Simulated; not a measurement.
Pressure series in Ge

The parent structure is Ge in the diamond structure (space group Fd-3m, No. 227; a = 5.674 Å).

Cell and atoms are relaxed at each pressure.

Method: r2SCAN (plane waves to 500 eV, PAW, without spin-orbit coupling).

| variant | band gap | volume per atom | electron mass |
|---|---|---|---|
| base | 0.36 eV | 22.84 Å³ | – |
| pressure −2 GPa | 0.06 eV | 23.55 Å³ | – |
| pressure −1 GPa | 0.22 eV | 23.18 Å³ | – |
| pressure 1.8 GPa | 0.52 eV | 22.30 Å³ | 1.7 mₑ along k, 0.082 mₑ across (at L) |
| pressure 4.2 GPa | 0.61 eV | 21.68 Å³ | 1.7 mₑ along k, 0.084 mₑ across (in the L valley) |
| pressure 9 GPa | 0.65 eV | 20.68 Å³ | 0.91 mₑ along k, 0.18 mₑ across (off the special points) |
| pressure 18 GPa | 0.53 eV | 19.28 Å³ | 0.91 mₑ along k, 0.17 mₑ across (off the special points) |
| pressure 30 GPa | 0.38 eV | 17.96 Å³ | 0.91 mₑ along k, 0.17 mₑ across (off the special points) |
| pressure 45 GPa | 0.23 eV | 16.76 Å³ | 0.93 mₑ along k, 0.17 mₑ across (off the special points) |
| pressure 60 GPa | 0.08 eV | 15.85 Å³ | 0.94 mₑ along k, 0.16 mₑ across (off the special points) |

Load acts through the strain it causes; cell and atoms are relaxed under it. Masses are band curvatures over ±0.01 Å⁻¹ around the edge. Along k means along the line from Γ to the band edge. Stability against distortions was not tested. Measured, Ge leaves this structure (for the β-tin structure) near 10.6 GPa (room temperature; as listed in arXiv:1906.07825). At zero pressure the computed gap is direct at Γ, whereas real Ge has its conduction-band minimum at L: r2SCAN puts the conduction band at Γ too low here. A zero or small gap of Ge under pressure −2 GPa, Ge under pressure −1 GPa, Ge under pressure 45 GPa and Ge under pressure 60 GPa can be the functional's error rather than a property of the material.

The program is an electronic-structure code.
